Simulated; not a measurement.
Results of r²SCAN (PAW) for Rb₂NiO₂ (I4/mmm, No. 139, 5 atoms in the cell; start COD 1540110).

Run with plane-wave cutoff 560 eV, 12×12×12 k mesh, Fermi–Dirac smearing 0.01 eV, spin-polarised with parallel moments, scalar-relativistic PAW data made under PBE.

Cell (relaxed at this level):

```yaml
crystal:
  lattice:
    - [-2.07698, 2.07698, 6.54397]
    - [2.07698, -2.07698, 6.54397]
    - [2.07698, 2.07698, -6.54397]
  atoms:
    - { symbol: Rb, position: [0.34776, 0.34776, 0.00000] }
    - { symbol: Rb, position: [0.65224, 0.65224, 0.00000] }
    - { symbol: O, position: [0.12867, 0.12867, 0.00000] }
    - { symbol: O, position: [0.87133, 0.87133, 0.00000] }
    - { symbol: Ni, position: [0.00000, 0.00000, 0.00000], spin: 2.0 }
```

Q: Give the computed band gap, Γ–Γ gap and bulk modulus B0.

A: 
band gap: 1.80 eV (on the SCF k mesh)
Γ–Γ gap: 2.34 eV
bulk modulus B0: 28.8 GPa

Note: the magnetic order was assumed, not searched for or taken from measurement; the relaxation could not lower the start's symmetry, so the cell can be a saddle point above a distorted one; the bulk modulus is −V dP/dV from two relaxed cells at ±2 % in volume; without U or exact exchange, gaps and moments of open d shells tend to come out too small.

Spins in the cell block are starting values.

Spin–orbit coupling is not included.

The result took around 27 core-minutes (rough).

The program is a code for electronic structure.
